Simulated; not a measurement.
The parent structure is PbClF (space group P4/nmm, No. 129; a = 4.068 Å, c = 7.193 Å). Axes: x, y, z lie along a, b, c of the conventional cell.

The change: uniaxial stress, 1 GPa compression along x; all other stress components relax to zero.

Levels (PAW): PBEsol (420 eV, spin-orbit coupling left out); PBEsol+SOC (420 eV, spin-orbit coupling included).

The geometry is relaxed with PBEsol.

- PBEsol electron mass = 0.32 mₑ along k, 0.50 mₑ across (at Z)
- PBEsol band gap = 3.29 eV
- PBEsol smallest direct gap = 3.35 eV

What does PBEsol+SOC give at this geometry for the electron mass, band gap and smallest direct gap?

The electron mass becomes 0.35 mₑ along k, 0.58 mₑ across (at Z) (PBEsol: 0.32 mₑ along k, 0.50 mₑ across (at Z)); the band gap decreases by 0.31 eV to 2.98 eV; the smallest direct gap drops by 0.296 eV to 3.06 eV.

Single points use the geometry relaxed with PBEsol. The spin-orbit shifts are approximate. Spin-orbit coupling, missing from the scalar runs, can matter with Pb. Load acts through the strain it causes; cell and atoms are relaxed under it. Masses are band curvatures over ±0.01 Å⁻¹ around the edge. Along k means along the line from Γ to the band edge. Beyond what the load breaks, stability against distortions was not tested.
